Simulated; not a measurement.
Consider a (111) superlattice of 4 double layers of CdSe and 5 of HgS (both in the zinc blende type), in-plane lattice that of CdSe; the cell holds Cd4Se4Hg5S5 (CdSe and HgS held in this type, which need not be the stable form).

Level of theory: PBE (plane waves to 420 eV, PAW). Spin–orbit coupling is left out; with elements this heavy it can move edges by tenths of an eV. Its k-point mesh 9×9×1, Fermi–Dirac width 0.01 eV.

Q: Predict its period and gap.

A: 
- period: 31.17 Å
- in-plane lattice vector: 4.381 Å
- strain of bulk HgS held on this lattice, in plane and along the normal: +3.41 %, then -2.56 %
- PBE gap of the superlattice over the mesh and listed points off it: under 0.05 eV
- slope of the mean potential energy in CdSe, going along the normal from cation to anion of the upright bonds: -0.7 MV/cm × e
- slope of the mean potential energy in HgS, in the same direction: +0.4 MV/cm × e
